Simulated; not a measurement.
# The plane-wave cutoff converged on PbTiO3 (cubic perovskite cell with Ti moved off its site, hence P4mm; 5 atoms in the cell)

```
CELL_PARAMETERS angstrom
      3.98985     0.00000     0.00000
      0.00000     3.98985     0.00000
      0.00000     0.00000     3.98985
ATOMIC_POSITIONS crystal
  Ti 0.50000 0.50000 0.51253
  Pb 0.00000 0.00000 0.00000
  O  0.50000 0.00000 0.50000
  O  0.00000 0.50000 0.50000
  O  0.50000 0.50000 0.00000
```

Base method: PBE (plane waves, PAW).

Base settings: basis.ecutwfc = 420 eV; kpoints.mp_grid.grid = 6 6 6; hamiltonian.xc = pbe; hamiltonian.pseudopotentials = {kind: paw} (the program's default PAW files); scf.occupations.method = fermi_dirac; scf.occupations.width = 0.02 eV.

The count of work is k-points × plane waves × bands × iterations; it is no time. Core times come from one kind of shared machine, to one figure; runs under 30 s give none.

**The cutoff for other potential files**

Level: DFT, PBE, plane waves, norm-conserving files (source: dft).

In this ladder: hamiltonian.pseudopotentials = {kind: nc, source: dft}.

The second cell is the first with its lattice scaled by 0.98.

The mesh stays at the base's, so the ladder's end is converged at best in this setting alone.

The first pressure column holds the program's estimate of the finite-basis (Pulay) stress, which hides part of the cutoff error; the other is without it.

Only quantities that move along the ladder and can be compared are tabulated.

| basis.ecutwfc | free energy less the last step's (meV/atom) | energy of the compressed cell less the first (meV/atom) | pressure (GPa) | pressure without the Pulay estimate (GPa) | largest difference of a force vector from the last step's (eV/Å) | count of work / last | core time / last (rough) |
|---|---|---|---|---|---|---|---|
| 560 eV | 4142.28 | 43.95 | 3.68 | -142.30 | 0.354 | 0.11 | – |
| 680 eV | 1547.54 | 13.85 | -1.39 | -80.37 | 0.508 | 0.13 | – |
| 870 eV | 222.45 | 11.25 | -2.90 | -22.29 | 0.075 | 0.23 | 0.2 |
| 1055 eV | 15.14 | 11.61 | -2.81 | -5.13 | 0.005 | 0.28 | 0.3 |
| 1240 eV | 0.83 | 11.23 | -2.86 | -2.90 | 0.000 | 0.39 | 0.3 |
| 1490 eV | 0.48 | 11.22 | -2.86 | -2.88 | 0.000 | 0.46 | 0.5 |
| 1860 eV | 0.24 | 11.22 | -2.86 | -2.86 | 0.000 | 0.65 | 0.6 |
| 2480 eV | 0.00 | 11.22 | -2.86 | -2.86 | 0.000 | 1.0 | 1 |

Coarsest basis.ecutwfc that holds the free energy within 5 meV/atom of the last step, with all finer ones: 1240 eV, at 0.39 of the last step's count of work and about 0.3 of the last step's time; the step before is off by 15 meV/atom.

Coarsest basis.ecutwfc that holds the pressure without the Pulay estimate within 0.2 GPa of the last step, with all finer ones: 1240 eV, at 0.39 of the last step's count of work and about 0.3 of the last step's time; the step before is off by 2.3 GPa.

Coarsest basis.ecutwfc that holds the forces within 0.01 eV/Å of the last step, with all finer ones: 1055 eV, at 0.28 of the last step's count of work and about 0.3 of the last step's time; the step before is off by 0.075 eV/Å.

The energy difference between the two cells stays within 1 meV/atom of the last step's from 870 eV on, the total only from 1240 eV on: much of the error is common to both cells and cancels.

At the lowest cutoff the pressure without the Pulay estimate lies 139 GPa under the last step's, the usual sign of Pulay stress in an incomplete plane-wave basis.

**The relaxed cell against the cutoff**

On PbTiO₃ (Pm-3m, 5 atoms in the cell): atoms on their sites. Symmetry holds this cell in the cubic phase, so the volumes aren't those of the tetragonal ferroelectric ground state.

In this ladder: relax = cell and atoms.

The mesh stays at the base's, so the ladder's end is converged at best in this setting alone.

Only quantities that move along the ladder and can be compared are tabulated.

| basis.ecutwfc | relaxed volume (Å³/atom) | relaxation steps |
|---|---|---|
| 250 eV | 12.112 | 15 |
| 295 eV | 12.357 | 14 |
| 355 eV | 12.491 | 8 |
| 420 eV | 12.481 | 6 |
| 505 eV | 12.482 | 3 |
| 630 eV | 12.481 | 3 |
| 840 eV | 12.481 | 3 |

Coarsest basis.ecutwfc that holds the relaxed volume within 0.062 Å³/atom of the last step, with all finer ones: 355 eV; the step before is off by 0.12 Å³/atom.

At the lowest cutoff the cell relaxes to a volume 3.0 % smaller than at the highest. The program relaxes on a stress corrected for the finite basis.

On the base run: the starting cell has typed, rounded lattice constants, without a prior relaxation at this level. Its lattice was rescaled by up to half a per cent. One atom was moved a little off its site on purpose.

Left out of this page: 1 run of the series failed or unconverged.

Keys are those of the program.
